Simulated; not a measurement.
One base run on K₂S (Fm-3m, 3 atoms in the cell) and variants with one or two settings moved

```
K2S
1.0
    0.00000     3.65541     3.65541
    3.65541     0.00000     3.65541
    3.65541     3.65541     0.00000
K S
2 1
Direct
  0.75000   0.75000   0.75000
  0.25000   0.25000   0.25000
  0.00000   0.00000   0.00000
```

Base run A: HSE06, default PAW files made with PBE run with an electronic-structure code, self-consistent single point.

Its settings: basis.ecutwfc = 30.9 Ry; kpoints.mp_grid.grid = 4 4 4; hamiltonian.xc = hse06; hamiltonian.pseudopotentials = {kind: paw} (the program's default PAW files); scf.occupations.method = fixed.

The starting cell comes from a database of computed structures (which also holds hypothetical and non-ambient phases and stackings), without a prior relaxation at this level. Its lattice was rescaled by a random factor within 2.5 % of one. The program's pressure includes its estimate of the finite-basis (Pulay) stress.

ΔF is the free energy per atom less that of run A. A dash stands where there is no value to compare (another energy zero or no entropy term, no result, no spin, no clean gap, or a mesh too coarse for one). Total energies depend on the potentials, the functional and any Hubbard or dispersion term, so they are compared only between runs that share all of them.

Runs:
- B: hamiltonian.xc: hse06 → pbe [PBE]
- C: hamiltonian.xc: hse06 → pbe0 [PBE0]
- D: scf.convergence.dr2_threshold: default (1e-07 eV) → 1e-05 eV
- E: scf.mixing.algorithm: default (the program chose MSR1) → broyden; scf.mixing.beta: default → 0.02
- F: scf.mixing.algorithm: default (the program chose MSR1) → anderson; scf.mixing.ndim: default → 2
- G: scf.eigensolver.kind: default (the program chose davidson) → davidson

```tsv
run	ΔF (meV/atom)	pressure (GPa)	gap on the mesh (eV)
A	0.00	0.99	3.420
B	–	1.29	2.480
C	–	0.95	4.120
D	0.00	0.98	3.420
E	0.00	0.99	3.420
F	0.00	0.99	3.420
G	0.00	0.99	3.420
```

Run F against A: The free energy hardly moves (within 1 meV/atom), the pressure stays at 0.99 GPa and the gap on the mesh stays at 3.420 eV.

Run B against A: The pressure goes from 0.99 to 1.29 GPa and the gap on the mesh goes from 3.420 to 2.480 eV.

Run C against A: The pressure hardly changes (0.99 to 0.95 GPa) and the gap on the mesh goes from 3.420 to 4.120 eV.

Keys are those of the program.
